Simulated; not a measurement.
MgO in the rock salt type, held in plane at the PBE (001) lattices of the compounds named, all in the rock salt type too (for AlN and ZnO not the stable form, which is wurtzite), and relaxed along the normal at PBE; compressive side. Left out are strains over 5 %, unequal in-plane strains and gaps under 0.1 eV.

Computed with PBE (plane waves to 420 eV, PAW). No spin–orbit coupling; the runs are not spin-polarised; PBE gaps are too small against experiment.

```json
[
 {"in-plane lattice of": "AlN", "in-plane strain (%)": "-4.300", "PBE gap (eV)": "4.88"},
 {"in-plane lattice of": "VN", "in-plane strain (%)": "-3.270", "PBE gap (eV)": "4.78"},
 {"in-plane lattice of": "MgO -3 %", "in-plane strain (%)": "-3.000", "PBE gap (eV)": "4.76"},
 {"in-plane lattice of": "MgO -2 %", "in-plane strain (%)": "-2.000", "PBE gap (eV)": "withheld"},
 {"in-plane lattice of": "ZnO -3 %", "in-plane strain (%)": "-1.260", "PBE gap (eV)": "4.59"},
 {"in-plane lattice of": "MgO -1 %", "in-plane strain (%)": "-1.000", "PBE gap (eV)": "4.56"},
 {"in-plane lattice of": "ZnO -2 %", "in-plane strain (%)": "-0.2400", "PBE gap (eV)": "4.49"}
]
```

Task: Fit y = a + b x to the rows shown by least squares, with x the second column and y the third, and predict the withheld row.

Result: The fit gives a = 4.467 and b = -0.0964, with a root-mean-square miss of 0.002 on the rows shown. At x = -2.000 it predicts 4.66; the run gives 4.66, a miss of 0.00.
